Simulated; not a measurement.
Element substitutions in SrVO3

Start from SrVO3 in the cubic perovskite structure (space group Pm-3m, No. 221).

```yaml
crystal:
  lattice:
    - [3.80940, 0.00000, 0.00000]
    - [0.00000, 3.80940, 0.00000]
    - [0.00000, 0.00000, 3.80940]
  atoms:
    - { symbol: Sr, position: [0.00000, 0.00000, 0.00000] }
    - { symbol: V, position: [0.50000, 0.50000, 0.50000] }
    - { symbol: O, position: [0.00000, 0.50000, 0.50000] }
    - { symbol: O, position: [0.50000, 0.50000, 0.00000] }
    - { symbol: O, position: [0.50000, 0.00000, 0.50000] }
```

Each row replaces one element on all its sites; cell and atoms are relaxed.

The values are results of PBEsol (PAW; 420 eV plane waves; spin-orbit coupling left out), not measurements.

```csv
case,density,shortest interatomic distance
base,5.60 g/cm³,1.905 Å
O → C,4.62 g/cm³,1.986 Å
V → Cr,5.73 g/cm³,1.894 Å
Sr → Be,[?],[?]
```

Question: Complete the table.

Answer: 
- Sr → Be, density: 3.61 g/cm³
- Sr → Be, shortest interatomic distance: 1.838 Å

Stability against distortions was not tested. As relaxed here, SrVC3 and BeVO3 are hypothetical phases, not in the database extracts checked. For SrCrO3 in this form, whether it has been made was not checked. Starting moments died away, wholly or in part, for O → C, the base and Sr → Be; another magnetic solution may exist. No Hubbard U is applied and the magnetic state is the run's own (SrCrO3 ferromagnetic); small cells can't hold the antiferromagnetic order that many such compounds have, so gaps and moments can be off. Spin-polarised in the final run: SrCrO3; the other runs are not. An odd electron count without spin: SrVC3, SrVO3 and BeVO3.
